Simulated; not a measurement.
Surface: Si(100) 2x1 dimer surface, one row of 4 dimers, 5 layers, bottom layer H-capped and fixed, every top atom capped by H; cell 7.7 x 15.3 Å; two neighbouring H replaced by SH; about 5 Å thick over the host's atoms, 24 atoms held; the lower dihydride is canted and the layers over it are shifted sideways by a few tenths of an Å, alike in all states. Level of theory: PBE-D3(BJ) (plane waves to 420 eV, PAW). Sampling: 2x1x1 k points. Some slab states were started with spin and the others were run without it. No spin-orbit coupling. A thicker slab, a larger cell or a denser mesh can move such energies by a tenth of an eV or more. No zero-point or entropy terms are included. Each state was relaxed from one prepared geometry.

End state of this step: TMI, bound to one S-H group, takes the H of a neighbouring group, which it binds too. Atoms near the product:

```csv
atom,x (Å),y (Å),z (Å)
Si(0),1.676,15.993,7.593
Si(2),-3.594,15.992,7.593
H(28),-3.076,15.979,9.000
H(29),1.161,15.981,9.001
Si(37),1.058,14.075,6.379
Si(39),-2.976,14.074,6.378
H(60),1.195,12.187,9.016
H(61),-3.115,12.184,9.011
H(65),-1.825,14.372,11.100
In(a0),-0.777,9.061,10.878
C(a1),-0.976,7.758,12.599
H(a2),-1.952,7.901,13.076
H(a3),-0.879,6.719,12.266
H(a4),-0.184,7.980,13.324
C(a5),-0.947,14.729,10.551
H(a6),-0.035,14.418,11.073
H(a7),-0.950,14.298,9.545
H(a8),-0.975,15.821,10.480
C(a9),-0.992,11.168,10.503
H(a10),-0.154,11.700,10.968
H(a11),-0.986,11.366,9.428
H(a12),-1.934,11.528,10.932
```

Problem. What energy does it take to move CH4 into the gas, one a cell, with the surface relaxed behind it, and what are its closest contacts before it leaves?

Solution. 0.14 eV. Its closest contacts to the rest of the cell: H(a8)...H(28) 2.58 Å, H(a8)...H(29) 2.60 Å, H(a6)...H(a10) 2.72 Å.

Here TMI is trimethylindium.
